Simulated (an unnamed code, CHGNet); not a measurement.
For corundum In2O3 (high-pressure phase), the machine-learned potential CHGNet-r²SCAN (trained on r²SCAN data) gives:

| Property | Value |
|---|---|
| lattice parameter a | 5.514 Å |
| c axis length | 14.611 Å |

**Question.** What does r²SCAN in the unnamed code (plane waves, PAW) give for the same quantities?

**Answer.** 
- lattice constant a: 5.509 Å (decreases by 0.1 %)
- lattice parameter c: 14.564 Å (shrinks by 0.3 %)

Changes are worked out from the printed values.

Unless a cell is named, each level is at its own relaxed cell (CHGNet-r²SCAN 12.82, r²SCAN 12.76 Å³/atom).

The unnamed code's density-functional and Hartree–Fock values are scalar-relativistic unless marked +SOC, with PAW data made under PBE.

The unnamed code is a program for electronic structure.
